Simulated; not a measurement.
Defect: Rh vacancy in AlRh (Pm-3m), neutral cell. The step: a nearby Rh atom hops onto the vacant site; the atom moves 3.03 Å along (0.00, 0.00, 1.01) of the unit cell; the moving atom starts with neighbours 4 Al at 2.57, 4 Al at 2.59; Rh at 2.98, 4 Rh at 3.00 Å and ends with 4 Al at 2.57, 4 Al at 2.59; Rh at 2.98, 4 Rh at 3.00 Å. A PBE band (plane-wave PAW, a 2×2×2 k-point mesh shifted by half a step, 54 host sites, 17 SCF runs with any check of the saddle's order, static, no finite-size correction) gives a forward barrier of 3.17 eV. The saddle point's order was not checked, and it lies on a symmetry element of the cell, where a band can be held. Forms of the defect that were not tried may lie lower.

Single points at the band's start and saddle point can refine it. Rough cost of one point, in units of the band's mean SCF on the same machine:

```tsv
Level	Cost of one point
PBE, a 3×3×3 k-point mesh shifted by half a step	about 3
r2SCAN at 500 eV, a 2×2×2 k-point mesh shifted by half a step	about 3
```

Question: Which of these move the barrier by more than 0.1 eV, and how far does each move it?

Answer: PBE, a 3×3×3 k-point mesh shifted by half a step: +0.02 eV; r2SCAN at 500 eV, a 2×2×2 k-point mesh shifted by half a step: +0.13 eV. Each functional is compared with PBE at the same k-points.

The program is an electronic-structure code.
